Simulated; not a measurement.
# PBE against r2SCAN: TlI, isotropic strain +1.21 %

The parent structure is TlI in the CsCl type structure (space group Pm-3m, No. 221; a = 4.286 Å; a model cell).

(Cell as relaxed with PBE.)

Levels (PAW): PBE (420 eV, no SOC); r2SCAN (500 eV, no SOC).

Each level relaxes its own structure.

| base | PBE | r2SCAN |
|---|---|---|
| volume per atom | 39.37 Å³ | 38.25 Å³ |
| lattice parameter a | 4.286 Å | 4.245 Å |
| band gap | 1.82 eV | 2.08 eV |

It is then changed as follows: the cell is scaled by 1.0121 in all directions, atoms relaxed at fixed cell.

```csv
quantity,PBE,r2SCAN
energy relative to the base (free energy F),+2.6 meV/atom,?
"valley order (the lowest conduction-band minima on the path, energy above the VBM, named in the base's zone)","R along ⟨111⟩ 1.93 eV; X along ⟨100⟩ 2.01 eV; a point along ⟨110⟩, about 0.6 Å⁻¹ from Γ 3.22 eV",?
"electron mass (degenerate bands, along [100])","0.32, 0.33, 0.33 mₑ (at R)",?
pressure,-0.55 GPa,?
```

Problem. Given the PBE results, estimate those of r2SCAN.

Solution. 
- energy relative to the base (free energy F), r2SCAN: +3.0 meV/atom
- valley order (the lowest conduction-band minima on the path, energy above the VBM, named in the base's zone), r2SCAN: R along ⟨111⟩ 2.19 eV; X along ⟨100⟩ 2.42 eV; a point along ⟨110⟩, about 0.6 Å⁻¹ from Γ 3.64 eV
- electron mass (degenerate bands, along [100]), r2SCAN: 0.30, 0.32, 0.32 mₑ (at R)
- pressure, r2SCAN: -0.66 GPa

PBE's energy relative to the base lies 0.4 meV/atom below r2SCAN's; both order the valleys alike; PBE's pressure lies 0.11 GPa above r2SCAN's. Neither level is exact; r2SCAN is the comparison here, not a measurement.

With I and Tl present, leaving out spin-orbit coupling can change the band edges. Masses are band curvatures over ±0.01 Å⁻¹ around the edge. Whether these cells are dynamically stable was not tested.
